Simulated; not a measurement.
Start from BN in the zinc blende structure (space group F-43m, No. 216; a = 3.6247 Å).

One thing is altered: a hydrostatic pressure of 7.5 GPa.

Levels (PAW): PBE (420 eV, scalar-relativistic without spin-orbit coupling); PBE+SOC (420 eV, noncollinear with spin-orbit coupling).

The geometry is relaxed with PBE.

| Item | Value |
|---|---|
| PBE lowest conduction level above the VBM at special points | X 4.48 eV; K 6.96 eV; U 6.96 eV; Γ 8.89 eV |
| PBE pressure | 7.50 GPa |
| PBE width of the top valence band | 6.58 eV |

Task: How does going to PBE+SOC change the lowest conduction level above the VBM at special points, pressure, width of the top valence band and hole mass?

Result: The lowest conduction level above the VBM at special points changes from X 4.48 eV; K 6.96 eV; U 6.96 eV; Γ 8.89 eV to X 4.48 eV; K 6.95 eV; U 6.95 eV; Γ 8.87 eV; the pressure is still 7.50 GPa; the width of the top valence band hardly moves (6.58 eV against 6.59 eV); the hole mass (degenerate bands, along [100]) comes out as 0.52 mₑ (at Γ). The threefold valence maximum splits by Δso ≈ 21 meV.

Single points use the geometry relaxed with PBE. The spin-orbit shifts are approximate. The levels and masses belong to the bands next to the band gap. Load acts through the strain it causes; cell and atoms are relaxed under it. Effective masses come from finite differences of ±0.01 Å⁻¹. Whether these cells are dynamically stable was not tested. Competing high-pressure phases were not computed.
